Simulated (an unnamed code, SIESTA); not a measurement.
# One structure in several programs: CuGaSe2 (I-42d, 8 atoms in the cell)

Self-consistent single point.

```
CuGaSe2
1.0
   -2.82940     2.82940     5.55794
    2.82940    -2.82940     5.55794
    2.82940     2.82940    -5.55794
Ga Cu Se
2 2 4
Direct
  0.50000   0.50000   0.00000
  0.25000   0.75000   0.50000
  0.00000   0.00000   0.00000
  0.75000   0.25000   0.50000
  0.87500   0.87500   0.50000
  0.12500   0.62500   0.00000
  0.37500   0.37500   0.50000
  0.62500   0.12500   0.00000
```

Shared settings, as the unnamed code writes them: kpoints.mp_grid.grid = 3 3 3; magnetization.spin_orbit = true; scf.occupations.method = fermi_dirac; scf.occupations.width = 0.05 eV. Potentials and cutoffs stand in the table.

| code | model | pressure without Pulay correction (GPa) | largest force (eV/Å) | cutoff |
|---|---|---|---|---|
| SIESTA | GGA PBE with spin-orbit coupling, numerical atomic orbitals DZP, PseudoDojo PBE fully relativistic norm-conserving potentials (rewritten from UPF to PSML) | – | 0.457 | grid 350 Ry |
| unnamed code | PBE with spin-orbit coupling, default PAW files | 1.28 | 0.307 | default |

Size of the force on each atom (eV/Å): Sizes of forces hide their directions.

```
code      Ga1    Ga2    Cu3    Cu4    Se5    Se6    Se7    Se8
------  -----  -----  -----  -----  -----  -----  -----  -----
SIESTA  0.004  0.004  0.002  0.002  0.457  0.454  0.454  0.457
unnamed  0.000  0.000  0.000  0.000  0.307  0.307  0.307  0.307
```

A dash marks a value that a program does not give, or that is left out as unsure.

SIESTA uses small atom-centred bases, whose incompleteness enters pressures, forces and empty levels differently from a plane-wave cutoff.

The shared mesh is coarse (it stands for a supercell whose shortest vector is 17 Å), so the values are not converged in it.

The starting cell has typed, rounded lattice constants, without a prior relaxation at this level. Its lattice was rescaled by a random factor within 2.5 % of one.

Keys are those of the unnamed code.
